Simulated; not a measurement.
The starting structures come from a database of crystals and need not be the phases stable at ambient conditions.

**Evanescent states of In7GeIrO8 (F-43m, not sure to be the ambient phase, 17 atoms a cell, 16.1 Å³ an atom, -5 GPa at this level) along the normal of (110)**

These are r2SCAN (plane waves, PAW) values and carry that method's errors.

No gap correction and no spin-orbit coupling.

Energies count from the valence-band top; κ is the least over a 4×4 mesh across the current.

| E (eV) | κ (1/Å) | where |
|---|---|---|
| 0.03 | 0.043 | Γ |
| 0.09 | 0.056 | Γ |
| 0.15 | 0.065 | Γ |
| 0.21 | 0.070 | Γ |
| 0.27 | 0.074 | Γ |
| 0.33 | 0.075 | Γ |
| 0.39 | 0.074 | Γ |
| 0.45 | 0.072 | Γ |
| 0.51 | 0.068 | Γ |
| 0.57 | 0.061 | Γ |
| 0.63 | 0.051 | Γ |
| 0.69 | 0.034 | Γ |

How thick must the barrier be to attenuate the transmission by 10^6 when the electrodes' Fermi level lies at 0.45 eV, and what attenuation does that film give at 0.27 eV?

d = 6 ln 10 / (2 × 0.072) = 95.9 Å. At 0.27 eV it gives 6 × 0.074/0.072 = 6.2 decades.
